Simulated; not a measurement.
Structure of liquid or glassy (it is in mid-quench) IGZO (In₁₀Ga₁₀Zn₁₀O₄₀) (periodic cell): The frame is taken from the quench, at a set temperature of 1667 K (mean kinetic temperature of the ramp that ends there 1834 K), run with the CHGNet potential and a short-range wall. O atoms were pushed apart under 1.9 Å during the dynamics, to hinder bonds among them. The volume is set by the preparation, not predicted. It is a model cell: composition and starting density were chosen by hand, and all elements were melted together. Levels lie close to the Fermi energy in this frame, and no moments were tried. The stretch lasted under a few ps.

```
GaInZnO4
1.0
    9.83530     0.00000     0.00000
    0.00000     9.83530     0.00000
    0.00000     0.00000     9.83530
In Ga Zn O
10 10 10 40
Direct
  0.99319   0.12617   0.01823
  0.16174   0.96916   0.73746
  0.92533   0.32983   0.73330
  0.77913   0.00578   0.63412
  0.28773   0.88768   0.06735
  0.42054   0.51955   0.88041
  0.07420   0.65843   0.91412
  0.52950   0.69290   0.16935
  0.16591   0.57728   0.59223
  0.24845   0.28235   0.49743
  0.32189   0.85835   0.42898
  0.24243   0.45831   0.13854
  0.46382   0.53787   0.42217
  0.65482   0.00656   0.97011
  0.72758   0.02846   0.28695
  0.98006   0.78820   0.54180
  0.81002   0.49258   0.00872
  0.99220   0.06174   0.42397
  0.61045   0.34983   0.63180
  0.28736   0.10014   0.25807
  0.56168   0.29649   0.05493
  0.05826   0.64898   0.26767
  0.36991   0.15903   0.86278
  0.49628   0.99220   0.64992
  0.96849   0.32633   0.22874
  0.57156   0.25325   0.35215
  0.66950   0.77136   0.45366
  0.81384   0.50886   0.38439
  0.87632   0.84390   0.10793
  0.75313   0.63290   0.77591
  0.88654   0.50869   0.20685
  0.83035   0.01215   0.95544
  0.05529   0.14692   0.79190
  0.93280   0.34809   0.00705
  0.67240   0.18406   0.18114
  0.23408   0.59159   0.77808
  0.73709   0.23312   0.65937
  0.44589   0.23777   0.68937
  0.33530   0.37700   0.98212
  0.66017   0.94749   0.78840
  0.09606   0.37883   0.59473
  0.31497   0.92953   0.60278
  0.45972   0.72852   0.50361
  0.85239   0.17980   0.37343
  0.35091   0.44038   0.53778
  0.30448   0.97676   0.88572
  0.62551   0.47775   0.05598
  0.45200   0.68882   0.99845
  0.07104   0.92412   0.05240
  0.14844   0.44510   0.28966
  0.90240   0.90437   0.32748
  0.78277   0.79001   0.63215
  0.05661   0.78772   0.73611
  0.38727   0.58959   0.26615
  0.14786   0.76690   0.43544
  0.39585   0.92087   0.24738
  0.60856   0.98891   0.46621
  0.16962   0.06483   0.39017
  0.91070   0.51743   0.79679
  0.37222   0.25196   0.31594
  0.83301   0.66778   0.98969
  0.68576   0.91044   0.14219
  0.62712   0.44054   0.43710
  0.70559   0.65366   0.31406
  0.12367   0.19992   0.17738
  0.98388   0.99570   0.60359
  0.49242   0.11685   0.99128
  0.61124   0.49205   0.72411
  0.18318   0.66174   0.11659
  0.97564   0.60185   0.46234
```

Computed with PBE, scalar-relativistic without spin-orbit coupling (plane waves to 420 eV, PAW). Sampling: the zone centre alone; Fermi-Dirac width 0.1 eV; no spin polarisation. One k-point is coarse where levels lie close to the Fermi energy, as here: forces can move by some tenths of an eV/Å on a denser mesh.

What static pressure (without the ions' kinetic part) does the frame have on this sampling and cutoff?

1.80 GPa

Predict the force on each atom.


| atom | Fx | Fy | Fz |
|---|---|---|---|
| In1 | 0.87 | 0.33 | -1.47 |
| In2 | -1.30 | 0.20 | 0.11 |
| In3 | 1.84 | -2.73 | -0.55 |
| In4 | -0.84 | 1.29 | 0.43 |
| In5 | -1.19 | -2.06 | -0.76 |
| In6 | 1.81 | 2.44 | -3.08 |
| In7 | -0.78 | 0.33 | -0.75 |
| In8 | 5.07 | 0.35 | 2.83 |
| In9 | -0.03 | -0.09 | -2.02 |
| In10 | -1.02 | -2.68 | -0.62 |
| Ga11 | 0.08 | -1.73 | 0.80 |
| Ga12 | 1.72 | 0.45 | -0.36 |
| Ga13 | -0.47 | 1.48 | 1.86 |
| Ga14 | -2.36 | 0.52 | 0.27 |
| Ga15 | 0.51 | 0.31 | 0.80 |
| Ga16 | -1.32 | -0.35 | 0.58 |
| Ga17 | 0.05 | -2.13 | 2.19 |
| Ga18 | -1.39 | -0.51 | -1.61 |
| Ga19 | -3.38 | -1.99 | -1.88 |
| Ga20 | -0.54 | 0.88 | -1.95 |
| Zn21 | -0.01 | -0.58 | 0.17 |
| Zn22 | -0.19 | -0.85 | 1.35 |
| Zn23 | -0.53 | 1.45 | -1.86 |
| Zn24 | -0.13 | 0.03 | 0.57 |
| Zn25 | 0.53 | 0.34 | 0.16 |
| Zn26 | 0.45 | 0.19 | -0.94 |
| Zn27 | -0.77 | 0.91 | 1.58 |
| Zn28 | -0.16 | 0.19 | 0.57 |
| Zn29 | 0.32 | 0.02 | -0.43 |
| Zn30 | -0.13 | 1.12 | -0.96 |
| O31 | 0.71 | -0.47 | -0.40 |
| O32 | 2.81 | 0.70 | 0.34 |
| O33 | -0.31 | 1.40 | 1.61 |
| O34 | 0.08 | -1.17 | -0.16 |
| O35 | -0.61 | 0.49 | 1.62 |
| O36 | 1.35 | -0.18 | 2.80 |
| O37 | 3.50 | -1.97 | 0.57 |
| O38 | -0.14 | -0.96 | -0.43 |
| O39 | -1.66 | -1.87 | 2.88 |
| O40 | -3.41 | 0.23 | -0.02 |
| O41 | -1.71 | -1.28 | 0.57 |
| O42 | 1.20 | 1.11 | -0.26 |
| O43 | 0.37 | -0.59 | -1.33 |
| O44 | 0.87 | -0.09 | -0.16 |
| O45 | 1.82 | 4.03 | 0.32 |
| O46 | 0.19 | 0.09 | -0.44 |
| O47 | -0.34 | -0.69 | -0.79 |
| O48 | -2.12 | 1.84 | -3.83 |
| O49 | 0.20 | -1.04 | 0.27 |
| O50 | -1.09 | -0.44 | 0.89 |
| O51 | -0.49 | 0.75 | 0.52 |
| O52 | 0.82 | -1.70 | -1.81 |
| O53 | -0.37 | -1.12 | -0.36 |
| O54 | -1.26 | -1.53 | -0.51 |
| O55 | 1.46 | 0.33 | -0.09 |
| O56 | -1.21 | 0.76 | 1.01 |
| O57 | 1.46 | 0.36 | -0.41 |
| O58 | 1.03 | -0.09 | 2.40 |
| O59 | 0.22 | 1.28 | 0.47 |
| O60 | 1.49 | -0.01 | 0.45 |
| O61 | 1.13 | 3.55 | -0.80 |
| O62 | -1.22 | -1.39 | -0.03 |
| O63 | -0.09 | -2.66 | 0.88 |
| O64 | -1.79 | 1.43 | -1.38 |
| O65 | 0.32 | -0.54 | -1.36 |
| O66 | -0.06 | -0.45 | -2.23 |
| O67 | 2.54 | 0.16 | 1.83 |
| O68 | -0.71 | 4.57 | 3.65 |
| O69 | -0.67 | -0.39 | -2.11 |
| O70 | -0.98 | 0.41 | 0.79 |
(forces in eV/Å)
